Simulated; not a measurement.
Structures of equal composition on the (111) surface of germanium (Ge plane on top): (√3x√3)R30° B adatom at H3; (√3x√3)R30° B adatom at T4. The slabs share one bottom face, and each structure is named by its start. These are constructed structures in small cells; real faces may alloy, dewet or reconstruct in larger ones, and not all known structures of the face are among them. Slabs of about 13 Å, Fermi-Dirac smearing of 0.025 eV. Bottom of the slabs: H caps. Relaxed from the named starts with such symmetry as they have, on meshes of like density; energies extrapolated to zero smearing; spin only where a row says so; no spin-orbit coupling, no U. Brackets mark spin-polarised runs, whose order is one that fits the cell. Where a second, spin-polarised start was run, the lower counts.

These are r2SCAN, at the PBE geometry (plane waves to 500 eV, PAW) values and carry that method's errors.

Q: Rank these by energy per 1x1 cell (lowest first), as r2SCAN, at the PBE geometry gives it.

A: (√3x√3)R30° B adatom at T4 (0.000 eV (3 B–Ge bonds formed), no gap on the mesh), (√3x√3)R30° B adatom at H3 (0.354 eV, no gap on the mesh)
